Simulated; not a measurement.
A 16-atom cell of Cd(S,Se) started in the wurtzite structure, site fractions S 0.750, Se 0.250, short-range order -0.11 among the nearest mixed sites of the first mixed sublattice (0 is random, a negative value favours unlike neighbours), space group Pmc2_1 at the end, an ordered arrangement reached from a start without symmetry (P1). The mixed sublattice has 8 sites.

The mixing enthalpy is taken against the end members in the wurtzite type, relaxed in the same cell and mesh.

Level used for geometries and values: PBE (plane waves to 420 eV, PAW), without spin–orbit coupling; PBE gaps are too small against experiment. Its k-point mesh 3×4×4, Fermi–Dirac width 0.01 eV.

```
cell     energy at zero smearing (eV)  PBE gap (eV)
-------  ----------------------------  ------------
CdS                        -73262.646         1.115
CdSe                      -109798.348         0.542
Cd4S3Se                    -82396.528         0.955
```

**Question.** Work out the mixing enthalpy per mixed site and the interaction parameter Ω of a regular solution, and the gap bowing b.

**Answer.** With x = 2/8 of the second end member, ΔH = [-82396.528 − 6/8 × (-73262.646) − 2/8 × (-109798.348)] / 8 = 5.4 meV against the separate end members. Ω = ΔH / x(1 − x) = 29 meV. b = [6/8 × 1.115 + 2/8 × 0.542 − 0.955] / x(1 − x) = 0.09 eV, from this one cell.
